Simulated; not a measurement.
# Ta in the diamond structure (space group Fd-3m, No. 227; a hypothetical phase, not in the database extracts checked)

Ta has the cubic space group Fd-3m, origin choice 1 (No. 227), the diamond structure, Pearson symbol cF8. Cell: a = b = c = 6.104 Å, α = β = γ = 90.00°. Ta on 8a sees 4 Ta at 2.643 Å (tetrahedral). (Neighbours: up to the widest gap in distance over summed covalent radii, below 1.35, at either atom.)
(The calculation used a cell of 2 atoms; values per cell refer to that cell.)

All numbers come from DFT with PBE, PAW potentials and a 420 eV plane-wave cutoff, spin-orbit coupling left out. Γ-centred 13×13×13 mesh, Fermi–Dirac width 0.05 eV.

The volume per atom comes out as 28.43 Å³. The density is 10.57 g/cm³ and the band gap comes out as zero. The total energy is -9929.356 eV/atom (σ→0; compares only within this code and set-up).

Stability against distortions was not tested. The final runs are not spin-polarised, so they do not test for magnetism.
